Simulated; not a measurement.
Consider this model of liquid or glassy (it is in mid-quench) Si₂₈C₁₆N₂₄H₁₆. The frame is taken from the quench, at a set temperature of 2392 K (mean kinetic temperature of the ramp that ends there 2676 K), run with the CHGNet potential and a short-range wall. N atoms were pushed apart under 1.9 Å during the dynamics, to hinder bonds among them. The volume is set by the preparation, not predicted. It is a model cell: composition and starting density were chosen by hand, and all elements were melted together. Levels lie close to the Fermi energy in this frame, and no moments were tried. The stretch lasted under a few ps.

```
CELL_PARAMETERS angstrom
      9.96545     0.00000     0.00000
      0.00000     9.96545     0.00000
      0.00000     0.00000     9.96545
ATOMIC_POSITIONS crystal
  Si 0.55269 0.93492 0.14458
  Si 0.92888 0.81274 0.51949
  Si 0.41828 0.65262 0.92100
  Si 0.58107 0.50906 0.10013
  Si 0.22229 0.06489 0.60887
  Si 0.94667 0.43934 0.40519
  Si 0.00820 0.42162 0.16354
  Si 0.22973 0.39904 0.50639
  Si 0.72774 0.15695 0.96153
  Si 0.31826 0.94046 0.01712
  Si 0.99968 0.12111 0.35796
  Si 0.31362 0.85472 0.51509
  Si 0.06354 0.46937 0.72458
  Si 0.66191 0.39687 0.34115
  Si 0.19849 0.63840 0.31782
  Si 0.71891 0.56156 0.61728
  Si 0.71761 0.59885 0.84328
  Si 0.04394 0.27469 0.89024
  Si 0.64984 0.29379 0.72032
  Si 0.75202 0.10368 0.46109
  Si 0.17510 0.91809 0.29062
  Si 0.81639 0.82046 0.27272
  Si 0.08927 0.03634 0.85774
  Si 0.04326 0.97833 0.07939
  Si 0.00507 0.78328 0.90730
  Si 0.55323 0.05065 0.61978
  Si 0.47179 0.77360 0.69612
  Si 0.36608 0.13098 0.76947
  C  0.95287 0.94249 0.66463
  C  0.90788 0.32935 0.02017
  C  0.79335 0.29676 0.06676
  C  0.70460 0.22898 0.18380
  C  0.56472 0.23022 0.55175
  C  0.73361 0.01360 0.70956
  C  0.29818 0.77882 0.90748
  C  0.54834 0.03960 0.40821
  C  0.74765 0.13002 0.76482
  C  0.69927 0.59386 0.02592
  C  0.45702 0.40689 0.82729
  C  0.83474 0.92220 0.76833
  C  0.51086 0.03328 0.01690
  C  0.07668 0.01063 0.68257
  C  0.17092 0.31988 0.07442
  C  0.54496 0.33547 0.45251
  N  0.81526 0.92669 0.42656
  N  0.09589 0.49162 0.56187
  N  0.04438 0.60742 0.85560
  N  0.55984 0.70105 0.82158
  N  0.49817 0.62023 0.62204
  N  0.22147 0.74161 0.19350
  N  0.14665 0.79651 0.43708
  N  0.25122 0.05196 0.88301
  N  0.89839 0.16367 0.50820
  N  0.42299 0.49434 0.91136
  N  0.50114 0.08651 0.28710
  N  0.57626 0.11867 0.96360
  N  0.04174 0.54191 0.29318
  N  0.27855 0.29879 0.11417
  N  0.64255 0.72329 0.26685
  N  0.78271 0.51034 0.43058
  N  0.77329 0.22431 0.30677
  N  0.30382 0.50264 0.36617
  N  0.84366 0.80274 0.83019
  N  0.45443 0.28531 0.78058
  N  0.68591 0.44881 0.74505
  N  0.01465 0.89795 0.22053
  N  0.72859 0.90352 0.09279
  N  0.29029 0.75279 0.79012
  H  0.78597 0.95065 0.00469
  H  0.63920 0.80804 0.21101
  H  0.50739 0.29281 0.35624
  H  0.93928 0.17113 0.60455
  H  0.77120 0.62528 0.10016
  H  0.57035 0.74391 0.35287
  H  0.50415 0.33732 0.02644
  H  0.38552 0.53638 0.42073
  H  0.06194 0.59638 0.96298
  H  0.60000 0.65997 0.01585
  H  0.54386 0.56893 0.25940
  H  0.45787 0.52957 0.60974
  H  0.58609 0.22816 0.16735
  H  0.42414 0.81129 0.43082
  H  0.49670 0.34656 0.10682
  H  0.78906 0.69566 0.64936
```

All values below come from PBE, scalar-relativistic without spin-orbit coupling (plane waves to 420 eV, PAW). Sampling: the zone centre alone; Fermi-Dirac width 0.1 eV; no spin polarisation. One k-point is coarse where levels lie close to the Fermi energy, as here: forces can move by some tenths of an eV/Å on a denser mesh.

Problem. What static pressure (without the ions' kinetic part) does the frame have on this sampling and cutoff?

Solution. 28.1 kbar

Problem. Give the DFT forces beside those of the CHGNet potential, and the mean absolute difference of the components.

Solution. 
| atom | Fx | Fy | Fz | Fx CHGNet | Fy CHGNet | Fz CHGNet |
|---|---|---|---|---|---|---|
| Si1 | 0.64 | -1.36 | 2.65 | 1.39 | -0.44 | 3.26 |
| Si2 | -0.07 | 1.23 | -0.31 | 0.46 | 1.50 | 0.18 |
| Si3 | 2.74 | 3.00 | 1.75 | 1.75 | 3.17 | 0.39 |
| Si4 | -5.30 | -2.56 | 6.02 | -3.87 | -2.98 | 4.82 |
| Si5 | 2.06 | 0.06 | -3.29 | 2.10 | 0.83 | -2.12 |
| Si6 | 0.51 | 0.80 | -0.36 | 0.60 | 1.17 | 0.78 |
| Si7 | 1.32 | -1.32 | 0.82 | 1.17 | -0.17 | -0.64 |
| Si8 | 1.53 | -0.20 | -1.43 | 0.84 | 0.55 | -1.45 |
| Si9 | 5.63 | 1.08 | -1.58 | 4.28 | -0.02 | -1.56 |
| Si10 | -0.57 | 0.86 | -0.14 | -0.05 | 0.94 | -0.01 |
| Si11 | -0.46 | 1.74 | 0.59 | -1.15 | 0.77 | 1.12 |
| Si12 | -2.64 | 1.32 | 0.70 | -1.35 | -0.70 | 0.04 |
| Si13 | -0.91 | 0.33 | 3.97 | -0.50 | 0.74 | 2.64 |
| Si14 | 3.59 | 1.46 | -0.27 | 3.10 | 1.52 | 0.07 |
| Si15 | -1.75 | -0.53 | 1.17 | -1.20 | -0.62 | 0.08 |
| Si16 | -1.61 | 0.61 | -4.92 | -1.65 | 0.96 | -2.36 |
| Si17 | -0.36 | 2.99 | 0.90 | -0.30 | 1.24 | -0.12 |
| Si18 | -0.46 | 1.11 | 0.34 | 0.04 | 0.94 | 0.81 |
| Si19 | -1.93 | -5.25 | -1.99 | -1.03 | -3.65 | -1.18 |
| Si20 | -1.64 | -1.16 | -2.26 | -1.86 | -0.76 | -2.56 |
| Si21 | 0.72 | -3.38 | -0.52 | 0.51 | -4.03 | -0.76 |
| Si22 | 1.00 | 1.74 | -0.14 | -0.06 | 1.25 | -1.29 |
| Si23 | -1.94 | 1.57 | 0.74 | -1.10 | 0.95 | 0.03 |
| Si24 | 0.19 | -0.39 | -1.01 | -0.28 | 0.08 | 0.14 |
| Si25 | -0.60 | -1.34 | -0.58 | -0.85 | -1.22 | -1.24 |
| Si26 | -0.93 | -1.16 | -1.03 | -0.83 | 0.20 | -1.56 |
| Si27 | -0.93 | -0.41 | -1.78 | -0.85 | -0.71 | -0.65 |
| Si28 | 0.17 | -1.08 | 0.38 | 0.21 | -0.22 | 0.13 |
| C29 | 1.00 | -0.38 | -0.27 | 0.84 | -0.61 | 0.64 |
| C30 | 4.61 | 2.86 | 0.22 | 3.33 | 1.14 | -0.98 |
| C31 | -6.62 | -3.87 | 0.23 | -5.79 | -2.64 | 1.87 |
| C32 | 1.30 | 2.54 | -0.28 | 1.75 | 1.40 | -0.11 |
| C33 | 2.55 | 1.83 | 0.04 | 1.95 | 1.92 | 0.12 |
| C34 | -0.84 | -2.92 | -1.32 | -0.98 | -3.56 | -0.43 |
| C35 | -1.27 | 3.38 | 6.97 | 0.19 | 1.78 | 5.42 |
| C36 | -2.31 | 2.34 | -4.71 | -1.82 | 1.97 | -4.71 |
| C37 | -0.58 | 6.51 | 4.21 | -0.15 | 6.76 | 3.00 |
| C38 | 3.18 | 1.73 | -3.04 | 2.12 | 1.50 | -2.89 |
| C39 | -2.46 | -1.45 | 0.64 | -1.01 | -0.41 | 0.09 |
| C40 | 1.71 | -1.94 | -2.77 | 2.16 | -1.12 | -2.36 |
| C41 | -5.59 | -1.28 | -1.11 | -5.36 | -2.09 | -1.39 |
| C42 | -4.78 | -2.20 | 0.27 | -4.49 | -2.24 | -0.13 |
| C43 | -2.76 | 1.40 | -0.74 | -1.39 | 0.51 | -0.40 |
| C44 | -1.47 | -2.51 | 1.70 | -0.89 | -2.26 | 2.19 |
| N45 | 0.09 | -0.27 | -1.69 | 0.28 | -0.86 | -0.84 |
| N46 | -2.09 | 0.24 | -0.64 | -1.18 | -0.18 | -0.79 |
| N47 | -0.29 | 0.84 | 0.34 | 0.11 | 0.32 | 1.63 |
| N48 | 1.15 | 0.55 | 3.75 | 1.11 | 0.46 | 2.74 |
| N49 | 2.46 | -0.36 | -3.31 | 2.03 | 0.28 | -2.53 |
| N50 | 1.24 | 2.46 | -0.99 | 0.91 | 3.16 | 0.01 |
| N51 | 1.76 | -0.83 | 0.80 | 0.54 | -0.22 | 0.55 |
| N52 | 5.03 | 0.94 | 0.72 | 3.43 | 0.19 | 0.92 |
| N53 | 3.05 | 1.68 | 1.39 | 2.81 | 1.14 | 0.46 |
| N54 | -0.40 | -5.34 | -2.02 | -0.79 | -4.47 | -0.92 |
| N55 | 2.55 | -4.17 | 5.96 | 2.76 | -4.68 | 5.27 |
| N56 | -3.15 | 2.37 | -2.59 | -1.79 | 2.75 | -2.11 |
| N57 | 0.34 | 0.08 | -0.63 | -0.33 | -0.59 | -0.12 |
| N58 | 2.57 | -0.73 | 0.81 | 0.97 | -0.40 | 0.27 |
| N59 | -0.06 | -0.18 | 3.94 | 0.33 | 0.76 | 3.58 |
| N60 | -0.24 | -0.85 | 2.37 | -0.19 | -0.72 | 1.19 |
| N61 | -1.56 | -0.89 | -0.01 | -2.16 | -0.03 | -0.83 |
| N62 | -1.26 | 0.72 | 1.73 | -0.88 | 0.35 | 1.90 |
| N63 | -0.22 | 0.64 | 0.86 | -0.33 | 0.72 | 0.52 |
| N64 | 1.46 | 2.51 | 0.72 | 0.01 | 1.39 | 1.37 |
| N65 | 1.21 | 2.03 | 1.27 | 2.05 | 2.45 | 0.65 |
| N66 | -2.90 | -0.15 | 0.74 | -1.79 | -0.17 | 0.64 |
| N67 | 1.14 | 0.20 | 1.23 | 1.23 | 0.94 | 1.13 |
| N68 | 0.92 | -1.71 | -7.00 | 0.09 | -0.81 | -6.48 |
| H69 | -1.13 | -1.15 | 2.30 | -1.28 | -0.92 | 2.23 |
| H70 | -1.16 | -0.71 | -0.71 | -1.66 | -0.81 | -0.54 |
| H71 | -1.76 | -0.74 | 0.05 | -1.68 | -0.67 | -0.13 |
| H72 | -0.48 | -0.22 | -1.06 | -0.22 | -0.20 | -0.83 |
| H73 | 0.72 | 0.41 | -0.18 | 0.41 | 0.62 | 0.08 |
| H74 | 2.20 | -0.41 | -1.80 | 2.00 | -0.15 | -1.91 |
| H75 | 0.02 | -0.32 | 0.49 | 0.15 | -0.15 | 0.33 |
| H76 | 0.36 | -0.07 | -0.53 | 0.11 | 0.00 | -0.54 |
| H77 | 0.31 | -1.33 | -1.62 | -0.04 | -0.72 | -1.95 |
| H78 | 1.81 | 1.06 | 0.54 | 1.11 | 1.74 | 0.62 |
| H79 | 0.03 | -0.67 | -1.53 | 0.65 | -1.60 | -1.97 |
| H80 | -0.74 | -0.64 | -0.33 | -0.73 | -1.08 | -0.13 |
| H81 | 2.76 | -0.54 | 0.44 | 2.68 | -0.08 | 0.56 |
| H82 | 0.49 | -0.12 | -0.79 | -0.01 | 0.44 | -0.07 |
| H83 | -0.17 | -0.06 | -0.72 | -0.46 | -0.45 | -0.22 |
| H84 | 0.28 | -0.11 | -0.78 | -0.24 | -1.13 | -0.66 |
(forces in eV/Å)
Mean absolute difference 0.584 eV/Å against an r.m.s. DFT component of 2.10 eV/Å.
